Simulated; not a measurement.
**A constructed model of the (111) surface of fcc Al, a layer of Cr in place of the second plane (bottom of the slab: a bare face, its two planes held)**

Calculation: PBE (plane waves to 420 eV, PAW).

Slab: 6 atoms, 11.9 Å thick at the start with caps and adatoms (thin: gaps and levels are the slab's own); k 15x15x1, smearing 0.1 eV, dipole-corrected; 2 atoms held, the rest relaxed; symmetry of the start imposed; spin-polarised, started with 3 μB on Cr; orders that need a larger cell were not tried, no spin-orbit, no U. In PBE it lies 0.14 eV a 1x1 cell over the lowest computed structure of the same composition (a layer of Cr in place of the third plane).

```json
{
 "work_function_of_the_top_face": "4.35 eV",
 "energy_released_by_relaxation": "0.53 eV",
 "magnetic_moment_of_the_cell": "1.36 μB",
 "cost": "around 2.1 core-minutes (rough)"
}
```
